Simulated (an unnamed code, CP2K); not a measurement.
A CP2K input for a self-consistent single point of AgNO₃ (R3m, 5 atoms in the cell) (DFT PBEsol, GPW, DZVP-MOLOPT-PBE-GTH basis, GTH-PBE potentials (POTENTIAL_UZH)):

```
&GLOBAL
  PROJECT scf
  RUN_TYPE ENERGY_FORCE
  PRINT_LEVEL LOW
&END GLOBAL
&FORCE_EVAL
  METHOD Quickstep
  STRESS_TENSOR ANALYTICAL
  &DFT
    BASIS_SET_FILE_NAME BASIS_MOLOPT_UZH
    POTENTIAL_FILE_NAME POTENTIAL_UZH
    &QS
      METHOD GPW
      EPS_DEFAULT 1E-10
    &END QS
    &MGRID
      CUTOFF 500
      REL_CUTOFF 60
      NGRIDS 5
    &END MGRID
    &SCF
      SCF_GUESS ATOMIC
      EPS_SCF 1E-6
      MAX_SCF 100
      ADDED_MOS 7
      &DIAGONALIZATION
        ALGORITHM STANDARD
      &END DIAGONALIZATION
      &MIXING
        METHOD BROYDEN_MIXING
        ALPHA 0.2
        NBUFFER 12
        BETA 1
      &END MIXING
      &SMEAR ON
        METHOD FERMI_DIRAC
        ELECTRONIC_TEMPERATURE [K] 116.05
      &END SMEAR
    &END SCF
    &KPOINTS
      SCHEME MONKHORST-PACK 6 6 6
      GAMMA_CENTERED T
    &END KPOINTS
    &XC
      &XC_FUNCTIONAL
        &PBE
          PARAMETRIZATION PBESOL
        &END PBE
      &END XC_FUNCTIONAL
    &END XC
    &PRINT
      &MO
        EIGENVALUES T
        OCCUPATION_NUMBERS T
        NDIGITS 8
        FILENAME mo
        &EACH
          QS_SCF 0
        &END EACH
        ADD_LAST NUMERIC
      &END MO
      &MULLIKEN OFF
      &END MULLIKEN
    &END PRINT
  &END DFT
  &SUBSYS
    &CELL
      A 3.96952100 0.00000000 0.00000000
      B 0.87781000 3.87124600 0.00000000
      C 0.87780900 0.70104900 3.80724000
      PERIODIC XYZ
    &END CELL
    &COORD
      SCALED
      Ag       0.99804000     0.99804000     0.99804000
      N        0.57411000     0.57411000     0.57411000
      O        0.43487500     0.43487500     0.85948000
      O        0.85948000     0.43487500     0.43487500
      O        0.43487500     0.85948000     0.43487500
    &END COORD
    &KIND Ag
      BASIS_SET DZVP-MOLOPT-PBE-GTH-q11
      POTENTIAL GTH-PBE-q11
    &END KIND
    &KIND N
      BASIS_SET DZVP-MOLOPT-PBE-GTH-q5
      POTENTIAL GTH-PBE-q5
    &END KIND
    &KIND O
      BASIS_SET DZVP-MOLOPT-PBE-GTH-q6
      POTENTIAL GTH-PBE-q6
    &END KIND
  &END SUBSYS
  &PRINT
    &FORCES ON
    &END FORCES
    &STRESS_TENSOR ON
    &END STRESS_TENSOR
  &END PRINT
&END FORCE_EVAL
```

Translate this input to the unnamed code.

One input that does it (others would too):

Unnamed-code input:
```yaml
# AgNO3
crystal:
  lattice:
    - [2.477157, 1.430188, 2.752336]
    - [-2.477157, 1.430188, 2.752336]
    - [0.000000, -2.860374, 2.752336]
  atoms:
    - { symbol: Ag, position: [0.998040, 0.998040, 0.998040] }
    - { symbol: N, position: [0.574110, 0.574110, 0.574110] }
    - { symbol: O, position: [0.434875, 0.434875, 0.859480] }
    - { symbol: O, position: [0.859480, 0.434875, 0.434875] }
    - { symbol: O, position: [0.434875, 0.859480, 0.434875] }
kpoints:
  mp_grid: { grid: [6, 6, 6] }
hamiltonian:
  xc: pbesol
  pseudopotentials: { paw: { folder: ./paw }, kind: paw }
scf:
  occupations: { method: fermi_dirac, width: 0.0007 Ry }
output:
  forces: true
  eigenvalues: true
  stress: true
```

Basis settings and potentials, where a program has them, do not carry over. This input uses DFT, PBEsol, plane waves, PAW files made with PBE. The width in Ry is rounded to four decimals. The lattice vectors describe the same cell turned in space, so the components of forces and stress refer to other axes than in the CP2K run.

The starting cell comes from a database of computed structures (which also holds hypothetical and non-ambient phases and stackings), without a prior relaxation at this level. Its lattice was rescaled by a random factor within 2.5 % of one. For this run, on top of that: lattice scaled by 0.98.
